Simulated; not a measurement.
Output of an unnamed-code run (abridged):

```
WARN the atoms were moved onto the symmetric positions of the space group found under crystal.symmetry.tolerance 1.0e-5 (fractional …
WARN dft: RAYON_NUM_THREADS=1 ignored (pool sized by the plan → 1); use --threads N
Pseudopotentials: kind: paw
Pseudopotential: Cd, paw, valence charge 20
Pseudopotential: I, paw, valence charge 17
Crystal: 12 atoms, lattice volume = 442.576 Å³
Basis set: ecut = 420 eV, 8585 PW (Γ), exchange–correlation on 60×60×384 points (8 copies of the dense FFT grid, shifted against one another)
Bands: 130, of which v1, the nominal top of the filled ones, is band 108 counted from 1 (107 counted from 0)
Symmetry: 12 space group operations
Space group: P-3m1 (ITA 164), of the structure as read, at distance tolerance 7.6e-5 Å
k-points: 5 of 25
Initial density: superposition of atomic densities (chi_scale 0.1, normalization cell, long waves kept (reshape's long-wave potential 0.24 eV rms))
Initial wavefunctions: pseudopotential atomic-orbital guess
Eigensolver: davidson
Functional: x = pbe(κ = 0.804, μ = 0.2195149727645171), c = pbe(β = 0.06672455060314922)
SCF iter   1: F=—  HF=-93139.509537 eV  |F-HF|=—  |Δ(HF+E_count)|=         —  Δρ=6.09e-2  dr2=3.59e1  ethr=3.10e-3  ⟨swp⟩=4.6  Hψ=2077  notcnv=0  defer=90
all-band conjugate gradients solve this SCF's bands
preconditioner: auto → Resta (q_TF=auto, 2.421 Å⁻¹)
SCF iter   2: F=—  HF=-93129.167107 eV  |F-HF|=—  |Δ(HF+E_count)|=    1.03e1  Δρ=1.24e-2  dr2=7.89e-1  ethr=3.10e-3  ⟨swp⟩=3.2  Hψ=1348  notcnv=0  defer=89
SCF iter   3: F=—  HF=-93129.026410 eV  |F-HF|=—  |Δ(HF+E_count)|=   1.41e-1  Δρ=5.71e-3  dr2=8.26e-2  ethr=3.65e-4  ⟨swp⟩=3.2  Hψ=888  notcnv=0  defer=96
SCF iter   4: F=—  HF=-93129.066716 eV  |F-HF|=—  |Δ(HF+E_count)|=   4.03e-2  Δρ=1.39e-3  dr2=8.06e-3  ethr=3.83e-5  ⟨swp⟩=3.0  Hψ=1118  notcnv=0  defer=100
SCF iter   5: F=—  HF=-93129.069290 eV  |F-HF|=—  |Δ(HF+E_count)|=   2.57e-3  Δρ=3.96e-4  dr2=8.99e-4  ethr=3.73e-6  ⟨swp⟩=2.0  Hψ=1280  notcnv=0  defer=100
SCF iter   6: F=—  HF=-93129.069623 eV  |F-HF|=—  |Δ(HF+E_count)|=   3.33e-4  Δρ=1.02e-4  dr2=7.55e-5  ethr=4.16e-7  ⟨swp⟩=2.0  Hψ=1074  notcnv=0  defer=100
SCF iter   7: F=—  HF=-93129.069564 eV  |F-HF|=—  |Δ(HF+E_count)|=   5.88e-5  Δρ=2.51e-5  dr2=6.31e-6  ethr=3.50e-8  ⟨swp⟩=2.0  Hψ=825  notcnv=0  defer=98
SCF iter   8: F=—  HF=-93129.069573 eV  |F-HF|=—  |Δ(HF+E_count)|=   8.44e-6  Δρ=1.29e-5  dr2=2.86e-6  ethr=2.92e-9  ⟨swp⟩=2.0  Hψ=1049  notcnv=0  defer=98
SCF iter   9: F=—  HF=-93129.069574 eV  |F-HF|=—  |Δ(HF+E_count)|=   1.20e-6  Δρ=3.97e-6  dr2=1.35e-7  ethr=1.32e-9  ⟨swp⟩=2.0  Hψ=766  notcnv=0  defer=98
SCF iter  10: F=-93129.069574 eV  HF=-93129.069574 eV  |F-HF|=2.03e-8  |Δ(HF+E_count)|=   4.75e-7  Δρ=2.29e-6  dr2=2.90e-8  ethr=4.63e-11  ⟨swp⟩=17.2  Hψ=4141  notcnv=0
SCF 1 converged in 10 iterations: F = -93129.069574 eV  dr2 = 2.90e-8
SCF converged after 10 iterations
Free energy (F): -93129.069574 eV
Harris-Foulkes:  -93129.069574 eV  (|F-HF|=2.03e-8)
Internal energy: -93129.069574 eV  (E = F + TS)
E sigma→0 (E₀):  -93129.069574 eV
Fermi energy:    5.873643 eV
--- Per-component energies (eV) ---
  E_band       = -5105.255271
  E_kinetic    = 3036.796099
  E_local      = -37018.723187  (includes V_loc(G=0)·N_el)
  E_nonlocal   = 1406.255363
  E_hartree    = 17001.275630
  E_xc         = -1489.755929
  E_vxc        = -1672.865236  (∫ρ·V_xc dr)
  E_paw        = -54668.138009  (= ΣΔE_a)
  E_vpaw       = -4859.261756  (= ΣTr[D̂ρ^β])
  E_aug_tail   = -0.018634  (compensation charges beyond the density's cutoff)
  E_ewald      = -21396.760907
  E_smearing   = -0.000000  (= −TS)
  E_closure    = 0.000000  (closes the sum)
  Σ components = -93129.069574   (vs F -93129.069574, Δ=0.00e0)
--- Forces (eV/Å), atoms counted from 1 ---
  atom   1  Cd     0.00000000    -0.00000000     0.00000000
  atom   2  Cd     0.00000000     0.00000000     0.00570781
  atom   3  Cd     0.00000000    -0.00000000    -0.00570781
  atom   4  Cd     0.00000000     0.00000000     0.00000000
  atom   5  I      0.00000000    -0.00000000     0.31652310
  atom   6  I     -0.00000000     0.00000000    -0.31652310
  atom   7  I     -0.00000000    -0.00000000    -0.35183249
  atom   8  I      0.00000000     0.00000000     0.35183249
  atom   9  I      0.00000000    -0.00000000     0.31096780
  atom  10  I     -0.00000000     0.00000000    -0.31096780
  atom  11  I      0.00000000    -0.00000000    -0.35339490
  atom  12  I     -0.00000000     0.00000000     0.35339490
  max |Σ_I F_I| component: 2.79e-17 eV/Å
--- Stress (GPa, compression-positive) ---
        2.411084       0.000000      -0.000000
        0.000000       2.411084      -0.000000
       -0.000000      -0.000000       2.097035
  P = ⅓ Tr σ = 2.3064 GPa (23.064 kbar)
  The stress holds the Pulay correction. Without it, at fixed plane waves, as pw.x and ABINIT print it: P = 2.2884 GPa
--- Band table (eV; the first three rows and the last of 5) ---
  k-point 0: bands = ["-95.5940", "-95.5882", "-95.5882", "-95.5848", "-56.6626", "-56.6626", "-56.6577", "-56.6570", "-56.6570", "-56.6570", "-56.6570", "-56.6536", "-56.6536", "-56.6514", "-56.6514", "-56.6484", "-37.9196", "-37.9196", "-37.9195", [...]
  k-point 1: bands = ["-95.5940", "-95.5882", "-95.5882", "-95.5848", "-56.6627", "-56.6627", "-56.6576", "-56.6571", "-56.6571", "-56.6570", "-56.6570", "-56.6537", "-56.6536", "-56.6514", "-56.6514", "-56.6483", "-37.9195", "-37.9195", "-37.9193", [...]
  k-point 2: bands = ["-95.5939", "-95.5882", "-95.5882", "-95.5848", "-56.6629", "-56.6627", "-56.6576", "-56.6572", "-56.6572", "-56.6570", "-56.6570", "-56.6538", "-56.6536", "-56.6514", "-56.6514", "-56.6483", "-37.9195", "-37.9194", "-37.9190", [...]
  k-point 4: bands = ["-95.5939", "-95.5882", "-95.5882", "-95.5848", "-56.6629", "-56.6628", "-56.6576", "-56.6572", "-56.6572", "-56.6571", "-56.6571", "-56.6538", "-56.6537", "-56.6514", "-56.6514", "-56.6483", "-37.9194", "-37.9193", "-37.9190", [...]
```

The structure:

```
CELL_PARAMETERS angstrom
      4.22194     0.00000     0.00000
     -2.11097     3.65630     0.00000
      0.00000     0.00000    28.67038
ATOMIC_POSITIONS crystal
  Cd 0.00000 0.00000 0.00000
  Cd 0.66667 0.33333 0.74995
  Cd 0.33333 0.66667 0.25005
  Cd 0.00000 0.00000 0.50000
  I  0.00000 0.00000 0.30917
  I  0.00000 0.00000 0.69083
  I  0.66667 0.33333 0.44110
  I  0.33333 0.66667 0.55890
  I  0.33333 0.66667 0.80913
  I  0.66667 0.33333 0.19087
  I  0.66667 0.33333 0.94110
  I  0.33333 0.66667 0.05890
```

Write an input that gives this output.

Other spellings and defaults could give the same log, and not every line can be read from it. The input that was run (DFT, PBE, plane waves, PAW files):

Unnamed-code input:
```yaml
# CdI2
crystal:
  lattice:
    - [4.221937, 0.000000, 0.000000]
    - [-2.110968, 3.656304, 0.000000]
    - [0.000000, 0.000000, 28.670385]
  atoms:
    - { symbol: Cd, position: [0.000000, 0.000000, 0.000000] }
    - { symbol: Cd, position: [0.666667, 0.333333, 0.749950] }
    - { symbol: Cd, position: [0.333333, 0.666667, 0.250050] }
    - { symbol: Cd, position: [0.000000, 0.000000, 0.500000] }
    - { symbol: I, position: [0.000000, 0.000000, 0.309170] }
    - { symbol: I, position: [0.000000, 0.000000, 0.690830] }
    - { symbol: I, position: [0.666667, 0.333333, 0.441100] }
    - { symbol: I, position: [0.333333, 0.666667, 0.558900] }
    - { symbol: I, position: [0.333333, 0.666667, 0.809130] }
    - { symbol: I, position: [0.666667, 0.333333, 0.190870] }
    - { symbol: I, position: [0.666667, 0.333333, 0.941100] }
    - { symbol: I, position: [0.333333, 0.666667, 0.058900] }
basis:
  ecutwfc: 420.0
kpoints:
  mp_grid: { grid: [5, 5, 1] }
hamiltonian:
  xc: pbe
  pseudopotentials: { paw: { folder: ./paw }, kind: paw }
scf:
  occupations: { method: fixed }
output:
  forces: true
  eigenvalues: true
  stress: true
```

The starting cell comes from a database of computed structures (which also holds hypothetical and non-ambient phases and stackings), without a prior relaxation at this level. Its lattice was rescaled by a random factor within 2.5 % of one. Spin-orbit coupling is off. The unnamed code's pressure includes its estimate of the finite-basis (Pulay) stress. Another mesh or the band path of this cell gives a smaller gap, so this value is not converged in the mesh.

The unnamed code is a first-principles code.
